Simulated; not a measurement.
A 64-atom cell of K on the Zn site in zinc-blende ZnSe, charge −1, off equilibrium (a step of a relaxation). These are PBE, PAW (plane waves to 420 eV) values and carry that method's errors. 2×2×2 shifted k-points, no spin polarisation. The relaxation began from host sites, with small random moves. Other starts of this defect can end lower.

```
64
Lattice="11.469 0.000 0.000 0.000 0.000 -11.469 0.000 11.469 0.000" Properties=species:S:1:pos:R:3 pbc="T T T"
K      0.053    -0.004    -0.028
Zn     0.003     2.871    -2.875
Zn     2.872     2.871     0.006
Zn     2.871    -0.006    -2.862
Se     1.425     4.303    -1.432
Se     1.437     1.430    -4.293
Se     4.302     1.425    -1.436
Se     4.292     4.301    -4.303
Zn    -0.003     5.731     0.008
Zn    -0.008     8.604    -2.870
Zn     2.863     8.597    -0.006
Zn     2.876     5.735    -2.867
Se     1.398    10.081    -1.450
Se     1.426     7.173    -4.301
Se     4.294     7.174    -1.433
Se     4.306    10.030    -4.296
Zn    -0.004    -0.008    -5.734
Zn    -0.007     2.866    -8.597
Zn     2.861     2.873    -5.735
Zn     2.869    -0.003    -8.594
Se     1.435     4.296    -7.160
Se     1.384     1.432   -10.002
Se     4.297     1.441    -7.165
Se     4.304     4.309   -10.034
Zn     0.004     5.727    -5.735
Zn     0.007     8.596    -8.601
Zn     2.872     8.609    -5.736
Zn     2.865     5.743    -8.603
Se     1.436    10.027    -7.169
Se     1.427     7.164   -10.030
Se     4.295     7.165    -7.174
Se     4.305    10.028   -10.036
Zn     5.736     0.009     0.000
Zn     5.742     2.864    -2.864
Zn     8.597     2.860    -0.001
Zn     8.605    -0.008    -2.864
Se     7.170     4.300    -1.442
Se     7.165     1.425    -4.301
Se    10.074     1.465    -1.400
Se    10.038     4.299    -4.309
Zn     5.737     5.726    -0.003
Zn     5.731     8.595    -2.871
Zn     8.610     8.606     0.001
Zn     8.597     5.735    -2.860
Se     7.167    10.027    -1.431
Se     7.166     7.177    -4.300
Se    10.037     7.174    -1.441
Se    10.035    10.037    -4.292
Zn     5.731    -0.008    -5.732
Zn     5.733     2.868    -8.611
Zn     8.595     2.867    -5.729
Zn     8.601    -0.006    -8.608
Se     7.165     4.296    -7.175
Se     7.173     1.431   -10.029
Se    10.035     1.434    -7.177
Se    10.030     4.294   -10.032
Zn     5.727     5.731    -5.739
Zn     5.743     8.599    -8.601
Zn     8.598     8.598    -5.742
Zn     8.594     5.737    -8.598
Se     7.167    10.041    -7.161
Se     7.168     7.176   -10.039
Se    10.034     7.165    -7.177
Se    10.070    10.040    -9.986
```

Q: Which atoms (counted from 1) feel the largest forces, and how much energy is released by the end of this relaxation?

A: 
```csv
atom,Fx,Fy,Fz,size (eV/Å)
Se13,2.89,-3.08,-2.74,5.03
Se22,2.49,2.28,2.18,4.02
Se39,-2.42,2.01,-2.27,3.88
Se64,-2.02,-1.81,1.56,3.13
K1,-0.94,0.06,0.78,1.22
Zn36,0.21,0.41,0.26,0.52
```
Relaxation lowers the energy by 3.01 eV.
